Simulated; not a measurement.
# CsPbCl3: energy against strain

CsPbCl3 (cubic perovskite, Pm-3m, 35.477 Å³/atom at rest) under an equal strain ε in the (111) plane with the normal axis free, as in a coherent film. PBEsol in a plane-wave DFT program (PAW, default set), 420 eV, 6×6×6 Γ-centred mesh, Fermi-Dirac smearing 0.05 eV; ions are relaxed within the symmetry of each cell.

Here s stands for strain and y for E less E0.

| strain (%) | E less E0 (meV/atom) |
|---|---|
| -1.00 | 0.50 |
| -0.50 | 0.12 |
| 0.00 | 0.00 |
| 0.50 | 0.13 |
| 1.00 | 0.50 |
| 2.50 | ? |

The 5 complete rows are fitted with a parabola, y against s. Least squares gives y = 0.000 + 0.0020·s + 0.5000·s². Residuals (row less fit): 0.002, -0.004, 0.000, 0.004, -0.002; standard error 0.004 (degrees of freedom: 2). Twice the quadratic coefficient over the volume, 2 × 0.5000 meV × 10⁴ × 0.1602 / 35.477 Å³, is twice the biaxial elastic modulus of this plane = 45 ± 0.4 GPa.

Task: Estimate the missing y (s = 2.50); what did the run itself give?

Result: y = 0.000 + 0.0020 × 2.5 + 0.5000 × 2.5² = 3.130 meV/atom. The calculation gives 3.17 meV/atom, 0.040 meV/atom above the prediction (1.3 % of the range of y in the table). The row lies outside the fitted rows, so this is an extrapolation. The fitted rows scatter only by rounding.

One order more, fitted to all 11 runs of the series, follows each within 0.01, so the law is smooth. The miss can't be put down to its next term alone: rounding in the small fitted energies, carried out to 2.5 % strain, can make up much of it. The primitive cell can neither tilt nor turn polar against its symmetry, as such crystals can under strain. CsPbCl3 is here the ideal cubic form; the compound distorts at low or room temperature. Rows are the converged runs of the series near zero and its far end; series whose fitted rows scatter by over a few per cent of the range, as at a crossing or softening among them, aren't shown in this form. Most that stay on the fit to the last digits aren't either.
